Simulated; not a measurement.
Starting structure for a constructed model of the (0001) surface of hcp Ru, a pseudomorphic layer of Pd in the other hollow (bottom of the slab: a bare face, its two planes held).

```xyz
7
Lattice="2.7214 0.0000 0.0000 -1.3607 2.3568 0.0000 0.0000 0.0000 29.5000" Properties=species:S:1:pos:R:3 pbc="T T T"
Ru     1.3607     0.7856     8.1235
Ru     0.0000     1.5712    10.2700
Ru     1.3607     0.7856    12.4166
Ru     0.0000     1.5712    14.5631
Ru     1.3607     0.7856    16.7096
Ru     0.0000     1.5712    18.8561
Pd     0.0000     0.0000    21.3765
```

Calculation: PBE (plane waves to 420 eV, PAW).

Slab: 7 atoms, 13.3 Å thick at the start with caps and adatoms (thin: gaps and levels are the slab's own); k 16x16x1, smearing 0.1 eV, dipole-corrected; 2 atoms held, the rest relaxed; start symmetry kept, larger cells not searched; no spin, no spin-orbit, no U. Held atoms (counted from 1): 1, 2.

Which atoms move most when this structure relaxes, how far, and what energy is gained?

the energy falls by 0.16 eV. In PBE it is, or lies within 0.01 eV a 1x1 cell of, the lowest of the 2 structures of its composition computed so far; subsurface sites and larger cells were not tried. Moves over a fifth of the largest (Å, atoms counted from 1):

```tsv
atom	Δx	Δy	Δz
Pd7	0.00	0.00	-0.29
Ru6	0.00	0.00	-0.07
```

Path of the relaxation:

```
step  E − E_final (eV)  largest force component (eV/Å)
----  ----------------  ------------------------------
1                0.156                           0.912
2                0.014                           0.241
3                0.000                           0.049
4                0.000                           0.002
```
